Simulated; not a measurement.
Consider Ti₂AlN (space group P6_3/mmc, No. 194; a cell from a computed database, its experimental status unchecked).

```xyz
8
Lattice="2.9641 0.0000 0.0000 -1.4821 2.5670 0.0000 0.0000 0.0000 13.5341" Properties=species:S:1:pos:R:3 pbc="T T T"
Ti     0.0000     1.7113     1.1501
Ti     1.4821     0.8557    12.3840
Ti     1.4821     0.8557     7.9172
Ti     0.0000     1.7113     5.6169
Al     0.0000     1.7113    10.1506
Al     1.4821     0.8557     3.3835
N      0.0000     0.0000     0.0000
N      0.0000     0.0000     6.7670
```

Calculations: plane-wave PAW DFT at the PBEsol level (unnamed code 420 eV), no spin-orbit coupling.

For the base:

```
Property   Result
--------  -------
Pressure  0.0 GPa
Band gap     zero
```

It is then changed as follows: the cell is scaled by 1.0102 in all directions, atoms relaxed at fixed cell.

Task: What happens to the energy relative to the base, largest internal atomic displacement, pressure and band gap?

Result: The energy rises by 6.0 meV/atom; the largest internal atomic displacement is 0.012 Å; the pressure (mean of the normal stresses, compression positive) goes from zero to -4.7 GPa; the band gap is still zero.

The cells carry an imposed strain or load. Stability against distortions was not tested. The final runs are not spin-polarised.
